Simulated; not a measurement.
The parent structure is TiAl (space group P4/mmm, No. 123; a = 2.813 Å, c = 4.058 Å). Axes: x, y, z lie along a, b, c of the conventional cell.

Computed with r2SCAN, PAW, 500 eV (no SOC).

Base values:

```
Item                            Result
-----------------------------  -------
Pressure                       0.0 GPa
Shortest interatomic distance  2.813 Å
```

The change: compressive biaxial strain of 4.36 % in the plane normal to [001], as in epitaxy on a mismatched substrate; the out-of-plane cell vector and the atoms relax.

Predict the new pressure.

The pressure (mean of the normal stresses, compression positive) goes from zero to 6.5 GPa; the shortest interatomic distance, which is the in-plane lattice parameter, simply follows the imposed strain to 2.690 Å.

Without a gap, meshes like the base's 16×16×12 leave anisotropic stresses uncertain by several tenths of a GPa, and small strain energies with them. No phonon test of stability was made. The final runs are not spin-polarised.
